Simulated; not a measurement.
C54 TiSi2 (1 0 0) on silicon (0 0 1) (film strained to the substrate, faces as cut)

A periodic stack without vacuum, C54 TiSi2 (1 0 0) on silicon (0 0 1) (film strained to the substrate, faces as cut): substrate slab Si60, film Si32Ti16, surface cells [[-3, -1], [-1, -2]] and [[-2, -1], [0, -1]], film strained by +1.0 and +4.6 %, faces Si/Si and SiTi/SiTi as cut (like faces can put a slab off its formula). The film's indices take a as the shortest axis of C54 TiSi2; in the usual Fddd setting, where b is the shortest, this face is (0 1 0).

The start was prepared with a machine-learned potential, and the result is one local minimum, with the in-plane cell held and forces under 0.04 eV/Å; the film can end far from its bulk form.

Level of theory: PBE (plane waves to 420 eV, PAW). No spin–orbit coupling; the runs are not spin-polarised; PBE gaps are too small against experiment. Its k-point mesh 3×3×1, Fermi–Dirac width 0.05 eV.

| Quantity | Result |
|---|---|
| interface area | 74.8 Å² |
| period | 26.12 Å |
| gaps between the outermost planes at the two interfaces | 1.24 and 1.25 Å |
| Si–Ti contacts across the interfaces within 1.22 times the sum of covalent radii | 14, mean 2.64 Å |
| Si–Si contacts across the interfaces within 1.22 times the sum of covalent radii | 14, mean 2.51 Å |
| hole barrier (PBE) | 0.22 eV |
| electron barrier (PBE) | 0.39 eV |

```yaml
crystal:
  lattice:
    - [8.64877, -0.00007, 0.03209]
    - [-0.00006, 8.64876, 0.03568]
    - [-0.47509, -3.20415, 26.10641]
  atoms:
    - { symbol: Si, position: [0.86394, 0.68933, 0.07085] }
    - { symbol: Si, position: [0.46935, 0.86982, 0.07856] }
    - { symbol: Si, position: [0.65907, 0.27977, 0.07434] }
    - { symbol: Si, position: [0.25872, 0.48547, 0.06999] }
    - { symbol: Si, position: [0.05483, 0.09661, 0.07680] }
    - { symbol: Si, position: [0.63661, 0.71866, 0.01964] }
    - { symbol: Si, position: [0.23223, 0.91424, 0.03724] }
    - { symbol: Si, position: [0.43977, 0.30328, 0.02103] }
    - { symbol: Si, position: [0.09731, 0.66748, 0.02159] }
    - { symbol: Si, position: [0.86646, 0.19045, 0.01968] }
    - { symbol: Si, position: [0.96150, 0.42266, 0.17912] }
    - { symbol: Si, position: [0.56814, 0.61676, 0.18003] }
    - { symbol: Si, position: [0.76138, 0.02138, 0.18181] }
    - { symbol: Si, position: [0.36419, 0.22109, 0.17788] }
    - { symbol: Si, position: [0.15896, 0.81973, 0.17712] }
    - { symbol: Si, position: [0.76418, 0.50514, 0.12478] }
    - { symbol: Si, position: [0.36332, 0.69228, 0.12871] }
    - { symbol: Si, position: [0.56514, 0.09852, 0.12748] }
    - { symbol: Si, position: [0.16247, 0.31298, 0.12681] }
    - { symbol: Si, position: [0.95164, 0.90938, 0.12672] }
    - { symbol: Si, position: [0.86813, 0.75911, 0.28510] }
    - { symbol: Si, position: [0.46492, 0.95818, 0.28289] }
    - { symbol: Si, position: [0.66869, 0.35850, 0.28491] }
    - { symbol: Si, position: [0.26728, 0.55668, 0.28242] }
    - { symbol: Si, position: [0.06749, 0.15760, 0.28372] }
    - { symbol: Si, position: [0.66461, 0.83758, 0.23269] }
    - { symbol: Si, position: [0.26310, 0.03887, 0.22981] }
    - { symbol: Si, position: [0.46846, 0.43563, 0.23164] }
    - { symbol: Si, position: [0.06290, 0.64205, 0.23120] }
    - { symbol: Si, position: [0.86525, 0.24134, 0.23218] }
    - { symbol: Si, position: [0.97185, 0.49511, 0.39014] }
    - { symbol: Si, position: [0.57152, 0.69824, 0.38791] }
    - { symbol: Si, position: [0.76987, 0.09767, 0.38906] }
    - { symbol: Si, position: [0.37036, 0.29415, 0.38720] }
    - { symbol: Si, position: [0.17516, 0.89187, 0.38815] }
    - { symbol: Si, position: [0.77096, 0.57731, 0.33729] }
    - { symbol: Si, position: [0.36940, 0.77518, 0.33470] }
    - { symbol: Si, position: [0.56890, 0.17535, 0.33569] }
    - { symbol: Si, position: [0.16795, 0.37760, 0.33579] }
    - { symbol: Si, position: [0.97025, 0.97841, 0.33735] }
    - { symbol: Si, position: [0.87833, 0.84279, 0.49329] }
    - { symbol: Si, position: [0.47984, 0.04011, 0.49526] }
    - { symbol: Si, position: [0.66786, 0.44100, 0.49335] }
    - { symbol: Si, position: [0.28148, 0.63017, 0.49253] }
    - { symbol: Si, position: [0.07871, 0.22103, 0.49131] }
    - { symbol: Si, position: [0.67261, 0.91664, 0.44133] }
    - { symbol: Si, position: [0.27894, 0.11030, 0.43972] }
    - { symbol: Si, position: [0.47253, 0.51375, 0.43821] }
    - { symbol: Si, position: [0.07575, 0.71561, 0.44199] }
    - { symbol: Si, position: [0.87056, 0.31462, 0.44292] }
    - { symbol: Si, position: [0.95584, 0.50780, 0.58263] }
    - { symbol: Si, position: [0.59043, 0.79934, 0.59999] }
    - { symbol: Si, position: [0.82240, 0.27190, 0.59890] }
    - { symbol: Si, position: [0.35888, 0.32584, 0.60046] }
    - { symbol: Si, position: [0.16450, 0.90732, 0.59858] }
    - { symbol: Si, position: [0.77485, 0.66347, 0.54370] }
    - { symbol: Si, position: [0.37972, 0.85019, 0.54534] }
    - { symbol: Si, position: [0.58443, 0.26234, 0.54966] }
    - { symbol: Si, position: [0.18883, 0.43541, 0.54100] }
    - { symbol: Si, position: [0.97940, 0.05613, 0.55007] }
    - { symbol: Si, position: [0.89107, 0.84440, 0.69639] }
    - { symbol: Si, position: [0.41391, 0.36227, 0.69902] }
    - { symbol: Si, position: [0.05741, 0.34360, 0.69503] }
    - { symbol: Si, position: [0.52681, 0.83237, 0.69834] }
    - { symbol: Si, position: [0.82278, 0.10801, 0.74562] }
    - { symbol: Si, position: [0.31113, 0.61622, 0.74108] }
    - { symbol: Si, position: [0.12691, 0.11266, 0.74353] }
    - { symbol: Si, position: [0.63379, 0.60598, 0.74259] }
    - { symbol: Si, position: [0.88656, 0.37243, 0.78759] }
    - { symbol: Si, position: [0.38111, 0.88046, 0.78733] }
    - { symbol: Si, position: [0.06956, 0.87810, 0.78681] }
    - { symbol: Si, position: [0.56931, 0.37444, 0.78815] }
    - { symbol: Si, position: [0.78960, 0.58600, 0.65955] }
    - { symbol: Si, position: [0.27311, 0.13021, 0.65453] }
    - { symbol: Si, position: [0.13578, 0.57512, 0.65439] }
    - { symbol: Si, position: [0.67137, 0.03132, 0.65650] }
    - { symbol: Si, position: [0.88805, 0.90185, 0.87865] }
    - { symbol: Si, position: [0.38739, 0.41087, 0.87600] }
    - { symbol: Si, position: [0.08227, 0.40604, 0.87489] }
    - { symbol: Si, position: [0.56484, 0.91270, 0.87747] }
    - { symbol: Si, position: [0.78448, 0.15947, 0.92193] }
    - { symbol: Si, position: [0.32080, 0.67363, 0.92402] }
    - { symbol: Si, position: [0.15546, 0.17375, 0.92505] }
    - { symbol: Si, position: [0.66998, 0.68865, 0.92004] }
    - { symbol: Si, position: [0.93988, 0.38392, 0.96279] }
    - { symbol: Si, position: [0.40319, 0.93280, 0.96488] }
    - { symbol: Si, position: [0.05436, 0.94059, 0.96123] }
    - { symbol: Si, position: [0.54280, 0.48686, 0.96563] }
    - { symbol: Si, position: [0.82581, 0.63775, 0.83265] }
    - { symbol: Si, position: [0.31791, 0.14594, 0.83263] }
    - { symbol: Si, position: [0.13709, 0.64087, 0.83293] }
    - { symbol: Si, position: [0.63647, 0.14291, 0.83183] }
    - { symbol: Ti, position: [0.21480, 0.85131, 0.69421] }
    - { symbol: Ti, position: [0.72776, 0.33164, 0.69653] }
    - { symbol: Ti, position: [0.97376, 0.60906, 0.74294] }
    - { symbol: Ti, position: [0.47308, 0.10996, 0.73666] }
    - { symbol: Ti, position: [0.22945, 0.37769, 0.78489] }
    - { symbol: Ti, position: [0.72660, 0.87318, 0.78747] }
    - { symbol: Ti, position: [0.96856, 0.07707, 0.65285] }
    - { symbol: Ti, position: [0.47177, 0.57980, 0.64802] }
    - { symbol: Ti, position: [0.23008, 0.90793, 0.87724] }
    - { symbol: Ti, position: [0.73314, 0.40897, 0.88293] }
    - { symbol: Ti, position: [0.98802, 0.66100, 0.92447] }
    - { symbol: Ti, position: [0.47534, 0.18229, 0.92498] }
    - { symbol: Ti, position: [0.23764, 0.43742, 0.96719] }
    - { symbol: Ti, position: [0.73298, 0.94230, 0.97171] }
    - { symbol: Ti, position: [0.97766, 0.13989, 0.83574] }
    - { symbol: Ti, position: [0.47815, 0.64477, 0.83208] }
```
